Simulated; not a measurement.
Take PbSe in the rock salt structure (space group Fm-3m, No. 225; a = 6.0408 Å) as the base. Axes: x, y, z lie along the cube axes.

Method: LDA/PAW, without spin-orbit coupling.

Strains are applied to the cell with its other strains held at zero, and any free atomic positions relax.

One change was made to it. Results:

The pressure (mean of the normal stresses, compression positive) goes from zero to 1.7 GPa; the energy goes up by 9.0 meV/atom.

Q: What was done to the base?
(A) uniaxial strain ε_zz = +3.00 %
(B) uniaxial strain ε_zz = −2.50 %
(C) uniaxial strain ε_zz = −2.00 %
(D) uniaxial strain ε_zz = +1.00 %

A: B, uniaxial strain ε_zz = −2.50 %. For comparison, the energy relative to the base in the other runs: uniaxial strain ε_zz = +3.00 % gives +10 meV/atom; uniaxial strain ε_zz = +1.00 % gives +1.2 meV/atom; uniaxial strain ε_zz = −2.00 % gives +5.6 meV/atom.

No phonon test of stability was made. All final runs are without spin polarisation. Gaps under 0.05 eV, about the width of the smearing, are given as zero.
